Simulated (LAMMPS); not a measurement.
Simulation of KBr (rock salt), 1728 atoms, at 600 K and 0 GPa, heated as the crystal.

Level of theory: classical MD, pair style eim, file ffield.eim (LAMMPS).

* **state found**: crystal; no diffusion seen in 30 ps
* **density**: 2.7322 ± 0.0001 g/cm³
* **volume per atom**: 36.1633 ± 0.0006 Å³
* **enthalpy per atom**: -2.8142 ± 0.0002 eV
* **first peak of g(r), Br-K**: 3.30 Å, height 19.6
* **coordination number of Br by K**: 6.00 (counted to 4.50 Å)
* **coordination number of K by Br**: 6.00 (counted to 4.50 Å)
* **most common Br-K-Br angle**: in the 3° bin centred on 88.5° (mean of all 107°)
* **mean frequency of the velocity spectrum**: 9.5 THz
* **cost**: about 2.8 core-minutes (a rough figure)

Potential: file ffield.eim of the LAMMPS distribution; its header cites Zhou, unknown.

States go by the mean squared displacement: a species diffuses where it passes 1.5 Å², still rises and gives D over 1e-6 cm²/s; a crystal has left its structure where atoms lie 0.35 Å off their sites on average or a cubic box changes its shape by 3 %.

The ± values are statistical; the model's systematic error is not in them.

```
frequency (THz)  spectral density (1/THz), total  spectral density (1/THz), Br  spectral density (1/THz), K
---------------  -------------------------------  ----------------------------  ---------------------------
0.1260                                    0.0001                        0.0001                       0.0000
0.6300                                    0.0059                        0.0041                       0.0018
1.134                                     0.0095                        0.0066                       0.0029
1.639                                     0.0157                        0.0109                       0.0048
2.143                                     0.0280                        0.0193                       0.0086
2.647                                     0.0499                        0.0343                       0.0156
3.151                                     0.0476                        0.0331                       0.0145
3.655                                     0.0853                        0.0592                       0.0261
4.159                                     0.1343                        0.0947                       0.0396
4.664                                     0.1077                        0.0767                       0.0311
5.168                                     0.0262                        0.0181                       0.0081
5.672                                     0.0106                        0.0060                       0.0046
6.176                                     0.0302                        0.0221                       0.0081
6.680                                     0.1655                        0.1318                       0.0337
7.184                                     0.1085                        0.0876                       0.0209
7.689                                     0.0339                        0.0305                       0.0034
8.193                                     0.0945                        0.0904                       0.0041
8.697                                     0.0497                        0.0447                       0.0050
9.201                                     0.0125                        0.0063                       0.0063
9.705                                     0.0094                        0.0030                       0.0064
10.21                                     0.0076                        0.0028                       0.0048
10.71                                     0.0110                        0.0034                       0.0076
11.22                                     0.0284                        0.0034                       0.0250
11.72                                     0.0916                        0.0046                       0.0870
12.23                                     0.1412                        0.0195                       0.1216
12.73                                     0.1184                        0.0258                       0.0926
13.23                                     0.1539                        0.0456                       0.1083
13.74                                     0.2010                        0.0632                       0.1378
14.24                                     0.0563                        0.0179                       0.0384
14.75                                     0.0143                        0.0046                       0.0097
15.25                                     0.0125                        0.0039                       0.0086
15.75                                     0.0110                        0.0027                       0.0084
16.26                                     0.0128                        0.0028                       0.0100
16.76                                     0.0133                        0.0033                       0.0100
17.27                                     0.0133                        0.0037                       0.0096
17.77                                     0.0123                        0.0036                       0.0086
18.28                                     0.0095                        0.0027                       0.0068
18.78                                     0.0077                        0.0021                       0.0057
19.28                                     0.0063                        0.0016                       0.0047
19.79                                     0.0056                        0.0014                       0.0041
20.29                                     0.0073                        0.0019                       0.0054
20.80                                     0.0052                        0.0013                       0.0039
21.30                                     0.0030                        0.0007                       0.0023
21.80                                     0.0025                        0.0005                       0.0019
22.31                                     0.0018                        0.0004                       0.0014
22.81                                     0.0013                        0.0003                       0.0010
23.32                                     0.0010                        0.0003                       0.0008
23.82                                     0.0009                        0.0003                       0.0007
24.33                                     0.0009                        0.0003                       0.0006
24.83                                     0.0010                        0.0004                       0.0006
```

```
r (Å)  g(r), Br-K
-----  ----------
3.060       0.000
3.100       0.016
3.140       0.233
3.180        2.26
3.220        8.57
3.260        17.0
3.300        19.6
3.340        15.3
3.380        8.97
3.420        4.33
3.460        1.67
3.500       0.593
3.540       0.187
3.580       0.065
3.620       0.019
3.660       0.006
3.700       0.002
3.740       0.000
3.780       0.000
3.820       0.000
3.860       0.000
3.900       0.000
3.940       0.000
3.980       0.000
4.020       0.000
4.060       0.000
4.100       0.000
4.140       0.000
4.180       0.000
4.220       0.000
4.260       0.000
4.300       0.000
4.340       0.000
4.380       0.000
4.420       0.000
4.460       0.000
4.500       0.000
4.540       0.000
4.580       0.000
4.620       0.000
4.660       0.000
4.700       0.000
4.740       0.000
4.780       0.000
4.820       0.000
4.860       0.000
4.900       0.000
4.940       0.000
4.980       0.000
5.020       0.000
5.060       0.000
5.100       0.000
5.140       0.000
5.180       0.000
5.220       0.000
5.260       0.003
5.300       0.007
5.340       0.030
5.380       0.078
5.420       0.176
5.460       0.419
5.500       0.820
5.540        1.37
5.580        2.22
5.620        3.19
5.660        4.00
5.700        4.58
5.740        4.70
5.780        4.23
5.820        3.38
5.860        2.52
5.900        1.63
5.940       0.923
5.980       0.476
6.020       0.221
6.060       0.089
6.100       0.036
6.140       0.007
6.180       0.003
6.220       0.001
6.260       0.000
6.300       0.000
6.340       0.000
6.380       0.000
6.420       0.000
6.460       0.000
6.500       0.000
6.540       0.000
6.580       0.000
6.620       0.000
6.660       0.000
6.700       0.000
6.740       0.000
6.780       0.000
6.820       0.000
6.860       0.000
6.900       0.000
6.940       0.003
6.980       0.010
7.020       0.043
7.060       0.130
```
